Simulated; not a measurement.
The reference is MoN in the rock salt structure (space group Fm-3m, No. 225; a = 4.3357 Å; a model cell, its experimental status unchecked). Axes: x, y, z lie along the cube axes.

(Cell as relaxed with PBE.)

Levels (PAW): PBE (420 eV, no spin-orbit coupling); PBEsol (420 eV, no spin-orbit coupling).

Each level relaxes its own structure.

| base | PBE | PBEsol |
|---|---|---|
| volume per atom | 10.19 Å³ | 9.89 Å³ |
| lattice parameter a | 4.336 Å | 4.293 Å |
| band gap | zero | zero |

One thing is altered: a free-standing slab of 5 layers (10 atoms, 2 a layer) is cut normal to the z axis, with 15 Å of vacuum and the in-plane cell held at bulk.

```json
[
 {"quantity": "excess energy per area of both faces (slab less bulk energy over the cell's area: twice a surface energy) (uncertain by up to 0.2 J/m²)", "PBE": "0.7 J/m²", "PBEsol": "1.2 J/m²"},
 {"quantity": "shortest interatomic distance", "PBE": "2.015 Å", "PBEsol": "1.996 Å"}
]
```

PBE's excess energy per area of both faces lies 0.5 J/m² below PBEsol's; PBE's shortest interatomic distance lies 0.019 Å above PBEsol's (0.9 %). Neither level is exact; PBEsol is the comparison here, not a measurement.

The excess energy carries the mismatch between the slab's and the bulk's meshes. No phonon test of stability was made. All final runs are without spin polarisation. An odd electron count without spin: MoN.
